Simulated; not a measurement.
```xyz
5
Lattice="3.9898 0.0000 0.0000 0.0000 5.7531 0.0000 0.0000 2.8765 2.8655" Properties=species:S:1:pos:R:3 pbc="T T T"
Ba     0.0000     5.7531     0.0296
Ti     1.9949     2.8765     0.1198
O      1.9949     4.2715     1.3367
O      1.9949     1.4816     1.3367
O      0.0000     5.7531     2.7930
```

No spin polarisation.

Method: r2SCAN, no SOC, earlier PAW set. k-mesh 8×8×8 (Γ-centred); smearing 0.05 eV (Fermi–Dirac).

Task: What is the computed gap character?

Result: Indirect, T → Γ.

Task: Estimate the band gap.

Result: 2.66 eV.

Task: Predict the space group.

Result: Amm2 (No. 38).

The cells carry an imposed strain or load. No phonon test of stability was made. The final runs are not spin-polarised. The cell was made from BaTiO₃ (space group Amm2, No. 38) by this change: biaxial strain +0.65 %, plane normal [001], relaxed out of plane. This is not the structure that BaTiO3 has at room temperature and ambient pressure.
